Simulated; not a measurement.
Consider this model of amorphous Si24O63 on polar orthorhombic ZrO2 (001). Atoms 1 to 104 are the crystal's; the lateral cell is the crystal's, and c was relaxed.

```
CELL_PARAMETERS angstrom
     10.64758     0.00000     0.00000
      0.00000    10.19590     0.00000
      0.00000     0.00000    23.81057
ATOMIC_POSITIONS crystal
  O  0.12704 0.28251 0.05690
  O  0.37869 0.23232 0.04797
  O  0.12869 0.77601 0.06151
  O  0.37129 0.72151 0.05818
  O  0.62659 0.27671 0.06301
  O  0.88096 0.23145 0.06068
  O  0.63491 0.77238 0.05962
  O  0.88013 0.73262 0.06102
  O  0.31495 0.46131 0.08036
  O  0.05528 0.04654 0.09120
  O  0.30312 0.95687 0.09314
  O  0.05549 0.54412 0.09174
  O  0.80510 0.45726 0.09219
  O  0.55021 0.05104 0.10008
  O  0.81392 0.95259 0.09764
  O  0.55984 0.54568 0.08980
  O  0.11791 0.26892 0.16484
  O  0.36570 0.22932 0.16252
  O  0.11825 0.76761 0.16957
  O  0.36366 0.72876 0.16735
  O  0.61656 0.27285 0.16857
  O  0.86613 0.22599 0.16800
  O  0.61658 0.77133 0.16693
  O  0.86963 0.72500 0.16890
  O  0.43183 0.46256 0.19154
  O  0.18668 0.03782 0.19447
  O  0.43392 0.95995 0.19690
  O  0.18479 0.53166 0.19181
  O  0.93560 0.45770 0.19527
  O  0.68768 0.03855 0.19667
  O  0.93891 0.95746 0.19748
  O  0.68576 0.53901 0.19614
  O  0.13196 0.26723 0.27306
  O  0.38436 0.22780 0.27269
  O  0.13755 0.76257 0.27631
  O  0.38558 0.72602 0.27936
  O  0.63544 0.26390 0.27633
  O  0.88435 0.22395 0.27715
  O  0.63164 0.77172 0.27490
  O  0.88662 0.72657 0.27525
  O  0.31387 0.45953 0.29945
  O  0.06720 0.02945 0.29814
  O  0.31797 0.95831 0.30213
  O  0.06760 0.53125 0.30164
  O  0.81736 0.45967 0.29804
  O  0.56439 0.03405 0.30292
  O  0.81481 0.95694 0.30009
  O  0.56246 0.53262 0.29474
  O  0.11708 0.25740 0.38053
  O  0.36718 0.22171 0.38256
  O  0.11597 0.76396 0.38382
  O  0.36590 0.72531 0.39367
  O  0.61228 0.26538 0.38275
  O  0.86228 0.22124 0.38816
  O  0.61677 0.76503 0.38493
  O  0.86147 0.71983 0.38414
  O  0.42334 0.46156 0.40347
  O  0.18629 0.02817 0.40132
  O  0.43214 0.96892 0.41440
  O  0.17862 0.51960 0.40775
  O  0.92017 0.46324 0.40527
  O  0.67783 0.01788 0.40902
  O  0.92707 0.95986 0.40149
  O  0.67236 0.52396 0.38940
  Zr 0.25261 0.37988 0.99886
  Zr 0.02502 0.14639 0.00861
  Zr 0.26193 0.87433 0.00940
  Zr 0.01191 0.63466 0.00679
  Zr 0.76804 0.35498 0.00869
  Zr 0.52423 0.11794 0.01172
  Zr 0.77324 0.87488 0.01268
  Zr 0.51476 0.68602 0.00400
  Zr 0.48173 0.37055 0.11015
  Zr 0.23209 0.13645 0.10827
  Zr 0.47618 0.86995 0.11259
  Zr 0.23016 0.63042 0.11098
  Zr 0.97945 0.37010 0.11488
  Zr 0.72971 0.13084 0.11245
  Zr 0.98686 0.86598 0.11712
  Zr 0.73102 0.63050 0.11573
  Zr 0.26554 0.36240 0.21780
  Zr 0.01705 0.13244 0.21854
  Zr 0.26613 0.86671 0.22081
  Zr 0.01896 0.62844 0.22035
  Zr 0.76377 0.36182 0.22014
  Zr 0.51780 0.13165 0.21785
  Zr 0.76634 0.86578 0.21896
  Zr 0.51246 0.63440 0.21826
  Zr 0.48307 0.36632 0.32394
  Zr 0.23218 0.12811 0.32412
  Zr 0.48464 0.86830 0.33033
  Zr 0.23585 0.63033 0.33015
  Zr 0.98244 0.36236 0.32802
  Zr 0.73807 0.12307 0.32863
  Zr 0.98804 0.86103 0.32655
  Zr 0.73487 0.63193 0.32092
  Zr 0.26102 0.34950 0.43030
  Zr 0.02369 0.10741 0.43711
  Zr 0.26791 0.86903 0.44345
  Zr 0.01938 0.62487 0.43612
  Zr 0.75394 0.36989 0.42873
  Zr 0.52088 0.13615 0.43437
  Zr 0.77217 0.85242 0.43538
  Zr 0.52573 0.61597 0.42894
  Si 0.71665 0.08449 0.81046
  Si 0.78914 0.19174 0.52777
  Si 0.74175 0.39231 0.83923
  Si 0.30047 0.08038 0.64409
  Si 0.01663 0.36890 0.52330
  Si 0.66817 0.36460 0.61333
  Si 0.40129 0.73483 0.56938
  Si 0.57404 0.92592 0.90358
  Si 0.16034 0.33323 0.62674
  Si 0.05018 0.83829 0.51787
  Si 0.39565 0.27280 0.56382
  Si 0.55333 0.41139 0.93399
  Si 0.98583 0.86082 0.93342
  Si 0.75544 0.51985 0.71677
  Si 0.06204 0.57249 0.70349
  Si 0.48196 0.00452 0.73975
  Si 0.28351 0.66086 0.76850
  Si 0.36180 0.76945 0.87725
  Si 0.51594 0.71261 0.69380
  Si 0.62661 0.57996 0.53229
  Si 0.96609 0.29300 0.90544
  Si 0.24468 0.94101 0.80022
  Si 0.15961 0.80066 0.62755
  Si 0.98700 0.04338 0.82665
  O  0.74727 0.47960 0.78236
  O  0.68421 0.99602 0.86587
  O  0.11518 0.02231 0.78994
  O  0.00100 0.18436 0.85730
  O  0.12449 0.45076 0.66901
  O  0.49597 0.74465 0.62565
  O  0.86886 0.32660 0.50461
  O  0.87810 0.40553 0.87352
  O  0.11550 0.79232 0.95320
  O  0.61225 0.07100 0.76072
  O  0.03412 0.31753 0.58762
  O  0.92084 0.78399 0.48852
  O  0.63230 0.82438 0.95207
  O  0.69647 0.51388 0.58589
  O  0.39771 0.62840 0.72263
  O  0.72162 0.23855 0.82566
  O  0.85809 0.04038 0.78915
  O  0.26459 0.70486 0.59850
  O  0.75305 0.23807 0.59188
  O  0.02530 0.52184 0.51094
  O  0.66889 0.71024 0.49483
  O  0.97974 0.92153 0.87113
  O  0.28003 0.36910 0.58500
  O  0.25704 0.88526 0.86454
  O  0.51877 0.85325 0.72569
  O  0.49939 0.82842 0.85959
  O  0.40258 0.41356 0.94481
  O  0.48559 0.03223 0.93514
  O  0.70366 0.05702 0.01478
  O  0.09806 0.30372 0.94332
  O  0.61620 0.27521 0.95643
  O  0.19692 0.05657 0.99716
  O  0.39822 0.26514 0.49413
  O  0.94255 0.97249 0.98070
  O  0.46999 0.60643 0.53616
  O  0.52245 0.32679 0.59658
  O  0.22941 0.93852 0.64548
  O  0.42448 0.07723 0.68424
  O  0.18063 0.55036 0.99247
  O  0.37082 0.02600 0.78653
  O  0.08815 0.71575 0.67528
  O  0.88175 0.74964 0.95038
  O  0.87730 0.07269 0.50800
  O  0.36059 0.12198 0.58292
  O  0.66289 0.20434 0.48904
  O  0.19836 0.19723 0.65986
  O  0.37012 0.74237 0.94525
  O  0.24590 0.81474 0.75816
  O  0.90743 0.55535 0.70754
  O  0.15386 0.73516 0.49035
  O  0.38445 0.84125 0.51874
  O  0.04450 0.83850 0.58533
  O  0.61464 0.44326 0.87193
  O  0.61884 0.52195 0.97661
  O  0.33088 0.64606 0.83436
  O  0.15289 0.57529 0.76031
  O  0.70900 0.39227 0.67847
  O  0.62307 0.46601 0.48461
  O  0.11086 0.97518 0.49427
  O  0.90456 0.48152 0.99047
  O  0.87677 0.22646 0.95405
  O  0.11316 0.27908 0.48529
  O  0.65258 0.63791 0.70308
```

Level of theory: PBE, scalar-relativistic without spin-orbit coupling (plane waves to 420 eV, PAW).

The film was packed at random, melted and quenched on the CHGNet potential while the crystal's atoms were held, annealed with the faces free, and all was then relaxed with DFT. O atoms were pushed apart under 1.9 Å during the dynamics, to hinder bonds among them. The hot cell started wider than the set density and was brought back towards it in steps. It is the lowest in DFT energy of 8 quenches. It is a model cell: composition and starting density were chosen by hand. No dispersion term was used.

Neighbours within O-O 1.58 Å, O-Zr 2.62 Å, O-Si 1.90 Å, Zr-Zr 3.41 Å, Zr-Si 2.93 Å, Si-Si 2.60 Å count as bonded. Two cations that share two anions don't count as bonded, nor two that share one unless they lie closer than Zr-Zr 3.32 Å, Zr-Si 2.85 Å, Si-Si 2.38 Å.

Task: Which bonds join crystal and film, and how many per nm² of interface (two interfaces a cell)?

Result: Zr-O: 49 (22.6 per nm²).

Task: Give the coordination and bond lengths of the film's atoms.

Result: 
```json
{
  "Mean coordination of O": "2.30 (44 with 2, 19 with 3)",
  "Mean coordination of Si by anions": "4.00 (24 with 4)",
  "Mean O-Si bond": "1.644 Å (spread 0.021 Å)",
  "Mean O-Zr bond": "2.198 Å (spread 0.131 Å)",
  "Bond angle at O": "mean 124.5°, spread 22.1°",
  "Bond angle at Si": "mean 109.3°, spread 6.4°"
}
```

Task: How many Si atoms have 0, 1, 2, 3 and 4 or more oxygen neighbours?

Result: 4: 24.
